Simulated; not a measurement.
In on the Nb site (In_Nb) in ferroelectric LiNbO3: one set of geometries, relaxed with PBE, evaluated (PAW, plane waves to 420 eV, 500 eV under r2SCAN) with PBE, r2SCAN.

Details: 120-site cell; 2×2×2 Γ-centred k-points; start: the Nb site; charged states image-corrected; no spin–orbit coupling; not converged in cell size; flagged in the runs: a host whose relaxation on this sampling wasn't shown to rest, a strain field that reaches the edge of the cell.

| quantity | PBE | r2SCAN |
|---|---|---|
| host gap (eV) | 3.53 | (withheld) |
| ε(0/−1) above the VBM (eV) | 0.23 | (withheld) |
| ε(−1/−2) above the VBM (eV) | 0.27 | (withheld) |
| neutral formation energy against tetragonal indium, bcc Nb (eV) | 8.57 | (withheld) |
| largest moment on one atom at charge 0 (μB) | 0.41 | (withheld) |
| largest moment on one atom at charge −1 (μB) | 0.44 | (withheld) |

Q: Given the lower rungs, what does r2SCAN give?

A: 
- host gap (eV), r2SCAN: 3.94
- ε(0/−1) above the VBM (eV), r2SCAN: 0.38
- ε(−1/−2) above the VBM (eV), r2SCAN: 0.48
- neutral formation energy against tetragonal indium, bcc Nb (eV), r2SCAN: 8.73
- largest moment on one atom at charge 0 (μB), r2SCAN: 0.49
- largest moment on one atom at charge −1 (μB), r2SCAN: 0.56

The program is a quantum-chemistry and plane-wave code.
